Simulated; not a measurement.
Take Au in the fcc (Cu type) structure (space group Fm-3m, No. 225) as the base.

```
CELL_PARAMETERS angstrom
      0.00000     2.07859     2.07859
      2.07859     0.00000     2.07859
      2.07859     2.07859     0.00000
ATOMIC_POSITIONS crystal
  Au 0.00000 0.00000 0.00000
```

Cartesian axes are those of the cell as printed.

Level of theory: PBE, scalar-relativistic without spin-orbit coupling.

Base values:

- Shortest interatomic distance: 2.940 Å
- Band gap: zero

The change: a free-standing slab of 6 layers (6 atoms, 1 a layer) is cut normal to [111], with 15 Å of vacuum and the in-plane cell held at bulk.

Q: How does this affect the excess energy per area of both faces, shortest interatomic distance, change of the spacing d23 from its bulk value of 2.400 Å and band gap?

A: The excess energy per area of both faces (slab less bulk energy over the cell's area: twice a surface energy) amounts to 1.4 J/m² (uncertain by up to 0.1 J/m²); the shortest interatomic distance drops by 0.0121 Å (2.940 Å → 2.927 Å); the change of the spacing d23 from its bulk value of 2.400 Å comes out as -0.6 %; the band gap remains zero.

The excess energy carries the mismatch between the slab's and the bulk's meshes. Whether these cells are dynamically stable was not tested.
